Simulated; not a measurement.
Consider GaN in the wurtzite structure (space group P6_3mc, No. 186; a = 3.183 Å, c = 5.184 Å). Axes: x lies along a and z along c of the hexagonal cell.

Method: r2SCAN (PAW; 500 eV plane waves; no spin-orbit coupling), earlier PAW set.

It is then changed as follows: an isotropic linear strain of +2.28 %; the atoms relax in the strained cell.

Problem. Predict the stress tensor and what it implies for the stiffness.

Solution. Stress of the strained cell less that of the base (GPa, compression positive):
```
 -11.47    0.00    0.00
   0.00  -11.47    0.00
   0.00    0.00  -11.44
```

Then B = −ΔP/(ΔV/V₀) with ΔV/V₀ = 0.0700 gives secant stiffness values (nonlinear terms included at this strain): B (at held cell shape, above the free-shape value) ≈ 164 GPa.

As a check, the harmonic strain energy −½ V₀ Δσ:ε is 28 meV/atom; the computed energy rise is 30 meV/atom.

No phonon test of stability was made.
